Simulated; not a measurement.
The reference is ZnSiP₂ in the chalcopyrite structure (space group I-42d, No. 122; a = 5.4187 Å, c = 10.5394 Å).

Levels (PAW): PBE (420 eV, no SOC); r2SCAN (500 eV, scalar-relativistic without spin-orbit coupling); HSE06 (420 eV, no spin-orbit coupling); PBE+SOC (420 eV, noncollinear with spin-orbit coupling).

One geometry, relaxed with PBE, under each level:

The valence-band top lists the three highest levels at Γ (Kramers pairs under SOC), from the VBM.

| level | band gap | lowest conduction level above the VBM at special points | valence-band top at Γ | electron mass | hole mass | pressure |
|---|---|---|---|---|---|---|
| PBE | 1.36 eV | Γ 1.36 eV; M 1.56 eV; S 1.67 eV; S₀ 1.67 eV | 0.00, -0.13, -0.13 eV | 1.5 mₑ along c, 0.26 mₑ across (at Γ) | 0.16 mₑ along c, 0.40 mₑ across (at Γ) | 0.00 GPa |
| r2SCAN | 1.60 eV | Γ 1.60 eV; M 1.81 eV; S 1.93 eV; S₀ 1.93 eV | – | – | – | -2.00 GPa |
| HSE06 | ? | ? | – | – | – | – |
| PBE+SOC | 1.35 eV | Γ 1.35 eV; M 1.56 eV; S 1.67 eV; S₀ 1.67 eV | 0.00, -0.11, -0.16 eV | 1.5 mₑ along c, 0.26 mₑ across (at Γ) | 0.16 mₑ along c, 0.39 mₑ across (at Γ) | -0.01 GPa |

Problem. Give the withheld HSE06 results.

Solution. 
- HSE06, band gap: 2.03 eV
- HSE06, lowest conduction level above the VBM at special points: Γ 2.03 eV; M 2.24 eV; S 2.41 eV

Single points use the geometry relaxed with PBE. Their cutoffs differ, which shifts pressures a little. Differences between runs with and without spin-orbit coupling are approximate. Masses are band curvatures over ±0.01 Å⁻¹ around the edge. Stability against distortions was not tested.
